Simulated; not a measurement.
Band offsets of MgSe less BeTe at a (110) junction, both in the zinc blende type (MgSe held in this type, which need not be the stable form) on the lattice of MgSe, plain interfaces, from a 7/7 superlattice relaxed at PBE. Every level ran on that geometry; hybrids on coarser meshes.

Levels used, each named beside its values: PBE (plane waves to 420 eV, PAW); r2SCAN (plane waves to 500 eV, PAW); HSE06 (plane waves to 420 eV, PAW). Geometries and values that name no level are of the first. Spin–orbit coupling is left out; with elements this heavy it can move edges by tenths of an eV. Its k-point mesh 6×4×1, Fermi–Dirac width 0.01 eV. HSE06 ran on meshes of its own (5×4×5); its edges and gaps are taken over the mesh and over extra points off it, mostly where PBE has its edges.

```tsv
level	valence offset (eV)	conduction offset (eV)	alignment
PBE	-1.60	–	–
r2SCAN	-1.75	-0.67	type II
HSE06 edges, PBE line-up	…	…	…
```

**Question.** Some entries are withheld; supply them.

**Answer.** 
- HSE06 edges, PBE line-up, valence offset (eV): -1.80
- HSE06 edges, PBE line-up, conduction offset (eV): -0.80
- HSE06 edges, PBE line-up, alignment: type II

Against the last row, PBE's valence offset differs by +0.20 eV (PBE less that row).
